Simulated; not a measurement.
Start of a relaxation of MoS2 on MoS2 on MoS2 on MoS2 on MoS2 (MoS2 trigonal-prismatic (1H); facing atoms over hollows or bridges):

```yaml
crystal:
  lattice:
    - [3.15398, 0.00000, 0.00000]
    - [-1.57699, 2.73143, 0.00000]
    - [0.00000, 0.00000, 46.00000]
  atoms:
    - { symbol: S, position: [0.66667, 0.33333, 0.19565] }
    - { symbol: Mo, position: [0.33333, 0.66667, 0.22957] }
    - { symbol: S, position: [0.66667, 0.33333, 0.26348] }
    - { symbol: S, position: [0.33333, 0.66667, 0.33087] }
    - { symbol: Mo, position: [0.00000, 0.00000, 0.36478] }
    - { symbol: S, position: [0.33333, 0.66667, 0.39870] }
    - { symbol: S, position: [0.00000, 0.00000, 0.46609] }
    - { symbol: Mo, position: [0.66667, 0.33333, 0.50000] }
    - { symbol: S, position: [0.00000, 0.00000, 0.53391] }
    - { symbol: S, position: [0.66667, 0.33333, 0.60130] }
    - { symbol: Mo, position: [0.33333, 0.66667, 0.63522] }
    - { symbol: S, position: [0.66667, 0.33333, 0.66913] }
    - { symbol: S, position: [0.33333, 0.66667, 0.73652] }
    - { symbol: Mo, position: [0.00000, 0.00000, 0.77043] }
    - { symbol: S, position: [0.33333, 0.66667, 0.80435] }
```

All values below come from PBE+D3(BJ) (plane waves to 420 eV, PAW). No spin–orbit coupling; the runs are not spin-polarised. Its k-point mesh 12×12×1, Fermi–Dirac width 0.01 eV. A dipole correction is on.

Held fixed: the whole cell; free forces relaxed under 0.012 eV/Å.

Problem. What does it relax into, and how much energy is released?

Solution. The energy falls by 0.043 eV, and the end has space group P3m1, which the start had and the run cannot lower; the largest move of an atom within the cell is 0.435 Å (S3).

```yaml
crystal:
  lattice:
    - [3.15398, 0.00000, 0.00000]
    - [-1.57699, 2.73143, 0.00000]
    - [0.00000, 0.00000, 46.00000]
  atoms:
    - { symbol: S, position: [0.66667, 0.33333, 0.20488] }
    - { symbol: Mo, position: [0.33333, 0.66667, 0.23893] }
    - { symbol: S, position: [0.66667, 0.33333, 0.27294] }
    - { symbol: S, position: [0.33333, 0.66667, 0.33553] }
    - { symbol: Mo, position: [0.00000, 0.00000, 0.36949] }
    - { symbol: S, position: [0.33333, 0.66667, 0.40350] }
    - { symbol: S, position: [0.00000, 0.00000, 0.46602] }
    - { symbol: Mo, position: [0.66667, 0.33333, 0.49998] }
    - { symbol: S, position: [0.00000, 0.00000, 0.53399] }
    - { symbol: S, position: [0.66667, 0.33333, 0.59651] }
    - { symbol: Mo, position: [0.33333, 0.66667, 0.63048] }
    - { symbol: S, position: [0.66667, 0.33333, 0.66448] }
    - { symbol: S, position: [0.33333, 0.66667, 0.72708] }
    - { symbol: Mo, position: [0.00000, 0.00000, 0.76106] }
    - { symbol: S, position: [0.33333, 0.66667, 0.79513] }
```
